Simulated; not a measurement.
Results of PBE0 (PAW) for BaCd₂P₂ (P-3m1, No. 164, 5 atoms in the cell; start mp-8279).

Run with plane-wave cutoff 460 eV, 6×6×4 k mesh (along the axes of the cell as run), Fermi–Dirac smearing 0.01 eV, scalar-relativistic PAW data made under PBE.

Cell (relaxed with PBEsol):

BaCd2P2 has the trigonal space group P-3m1 (No. 164), Pearson symbol hP5. Lattice parameters: a = b = 4.3680 Å, c = 7.4677 Å, α = β = 90.00°, γ = 120.00°. Ba on 1a is surrounded by 6 P at 3.207 Å and 6 Cd at 3.733 Å. Cd on 2d is surrounded by 4 P at 2.638–2.735 Å and 3 Cd at 3.195 Å and 3 Ba at 3.733 Å. P on 2d has 4 Cd at 2.638–2.735 Å and 3 Ba at 3.207 Å. (Neighbours: up to the widest gap in distance over summed covalent radii, below 1.35, at either atom; cation-cation and far metal-metal contacts left out.)

Estimate the band gap and smallest direct gap on the k points sampled that the calculation returns.


band gap: 2.24 eV (on the SCF k mesh)
smallest direct gap on the k points sampled: 2.26 eV

Note: cell and atoms aren't relaxed at this level (pressure 2.3 GPa).

Spin–orbit coupling is not included.

The result took very roughly 4 core-minutes.

A start named mp-… is a Materials Project structure, which need not be a measured phase.
